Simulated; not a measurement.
Start from TiB₂ (space group P6/mmm, No. 191; a = 3.032 Å, c = 3.224 Å; relaxed with 0.1 eV smearing). Axes: x lies along a and z along c of the hexagonal cell.

The values are results of PBE (plane waves to 420 eV, PAW, spin-orbit coupling left out), earlier PAW set, not measurements.

Strains are applied to the cell and any free atomic positions relax; under biaxial strain the out-of-plane vector relaxes too.

One change was made to it. Results:

The pressure (mean of the normal stresses, compression positive) goes from zero to 24.9 GPa; the shortest interatomic distance drops by 0.0812 Å, from 1.751 Å to 1.669 Å.

Q: What was done to the base?
A. isotropic strain +3.48 %
B. tensor shear ε_yz = −0.99 %
C. biaxial strain −0.84 %, plane normal [001], relaxed out of plane
D. biaxial strain −4.64 %, plane normal [001], relaxed out of plane

A: D, biaxial strain −4.64 %, plane normal [001], relaxed out of plane. For comparison, the pressure in the other runs: biaxial strain −0.84 %, plane normal [001], relaxed out of plane gives 3.9 GPa; isotropic strain +3.48 % gives -21.5 GPa; tensor shear ε_yz = −0.99 % gives 0.1 GPa.

Whether these cells are dynamically stable was not tested. The final runs are not spin-polarised.

The program is a quantum-chemistry and plane-wave code.
